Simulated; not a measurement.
The reference is P in the black-P type structure (space group Cmce, No. 64; a = 3.302 Å, b = 10.691 Å, c = 4.467 Å; layered, stacked along the Cartesian y axis). Axes: x, y, z lie along a, b, c of the conventional cell.

The values are results of plane-wave PAW DFT at the r2SCAN+rVV10 level (unnamed code 500 eV), no SOC, not measurements.

Base values:

```
Quantity  Result
--------  ------
Band gap    zero
```

It is then changed as follows: uniaxial strain ε_zz = +1.69 %, all other strain components held at zero; the atoms relax in the strained cell.

### Question
Estimate the effect on the energy relative to the base.

### Answer
The energy goes up by 1.0 meV/atom.

### Question
What does the calculation give for the band gap after the change?

### Answer
The band gap goes from zero to 0.13 eV.

### Question
Estimate the effect on the largest internal atomic displacement.

### Answer
The largest internal atomic displacement amounts to 0.012 Å.

No phonon test of stability was made. Gaps under 0.05 eV, about the width of the smearing, are given as zero. The zero or small gap of P can change with the level of theory.
